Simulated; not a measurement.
Given:

```
PbTe
1.0
    0.00000     3.18816     3.18816
    3.18816     0.00000     3.18816
    3.18816     3.18816     0.00000
Te Pb
1 1
Direct
  0.00000   0.00000   0.00000
  0.50000   0.50000   0.50000
```

The cell is relaxed under a pressure of 1.5 GPa. No spin polarisation.

The values are results of an electronic-structure code, PBEsol, PAW, cutoff 420 eV, scalar-relativistic without spin-orbit coupling, not measurements. k-mesh 9×9×9 (Γ-centred); smearing 0.05 eV (Fermi–Dirac).

Q: Predict the electron mass, band gap, gap character and width of the top valence band.

A: 
- Electron mass (principal values) = 0.097, 0.097, 0.24 mₑ
- Band gap = 0.57 eV
- Gap character = direct at L
- Width of the top valence band = 3.05 eV

Spin-orbit coupling is missing from the scalar runs, and it is large for Pb and Te. Masses are band curvatures over ±0.01 Å⁻¹ around the edge. Each relaxation kept the symmetry of its starting cell; stability was not tested.
